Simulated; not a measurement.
**What strain tensor (xx, yy, zz, yz, xz, xy) = (+0.04, −1.17, +3.06, −0.09, −0.77, −0.22) % does to Ni3Sn**

Start from Ni$_{3}$Sn (space group P6_3/mmc, No. 194; a = 5.231 Å, c = 4.193 Å; non-magnetic). Axes: x lies along a and z along c of the hexagonal cell.

It is then changed as follows: strain tensor (xx, yy, zz, yz, xz, xy) = (+0.04, −1.17, +3.06, −0.09, −0.77, −0.22) %; the atoms relax in the strained cell.

Method: PBEsol, no spin-orbit coupling. k-mesh 10×10×11 (Γ-centred); smearing 0.05 eV (Fermi–Dirac).

| quantity | base | changed | shift |
|---|---|---|---|
| volume per atom | 12.42 Å³ | 12.66 Å³ | +0.235 Å³ |
| space group | P6_3/mmc (No. 194) | P-1 (No. 2) | – |
| energy relative to the base (free energy F) | 0 meV/atom | +10 meV/atom | +10 meV/atom |
| pressure (mean of the normal stresses, compression positive) | 0.0 GPa | -3.3 GPa | -3.3 GPa |
| band gap | zero | zero | – |
| stress (xx, yy, zz, yz, xz, xy; compression positive) (rough) | – | (-2.1, 0.1, -7.8, 0.1, 0.7, 0.4) GPa | – |

Final structure:

```
Ni3Sn
1.0
    5.23339    -0.01151    -0.04002
   -2.62666     4.48319     0.01616
   -0.03207    -0.00356     4.32085
Ni Sn
6 2
Direct
  0.83943   0.67961   0.25010
  0.16057   0.32039   0.74990
  0.15956   0.83931   0.74923
  0.84044   0.16069   0.25077
  0.32020   0.16103   0.24910
  0.67980   0.83897   0.75090
  0.33349   0.66768   0.25001
  0.66651   0.33232   0.74999
```

Without a gap, meshes like the base's 10×10×11 leave anisotropic stresses uncertain by several tenths of a GPa, and small strain energies with them. Whether these cells are dynamically stable was not tested. Seeded moments were not kept for the base. All final runs are without spin polarisation.
